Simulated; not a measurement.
## Element substitutions in Mg3Sb2

Take Mg3Sb2 (space group P-3m1, No. 164; a = 4.5959 Å, c = 7.2716 Å) as the base.

Each row replaces one element on all its sites; cell and atoms are relaxed.

The values are results of PBE/PAW, without spin-orbit coupling, not measurements.

Base values:

The band gap is 0.15 eV.

Q: The aim is a band gap between 0.55 eV and 0.62 eV. Which of these changes reaches it?
A) Mg → Ca
B) Sb → Te
C) Sb → Sn

A: B, Sb → Te. It gives 0.58 eV; Mg → Ca gives 0.80 eV; Sb → Sn gives zero. Changes not listed may reach it too

Spin-orbit coupling, missing from the scalar runs, can matter with Sb and Te. No phonon test of stability was made. As relaxed here, Mg3Te2, Ca3Sb2 and Mg3Sn2 are hypothetical phases, not in the database extracts checked. Mg3Te2 kept its space group but left the parent's structure type on relaxing: c grew to 10.27 Å, and one Mg in three ended 4.20 Å from its nearest Te, no longer bonded to it. Its gap belongs to this pulled-apart layered cell, not to a Mg3Sb2-like crystal. The zero or small gap of Mg3Sb2 can change with the level of theory.
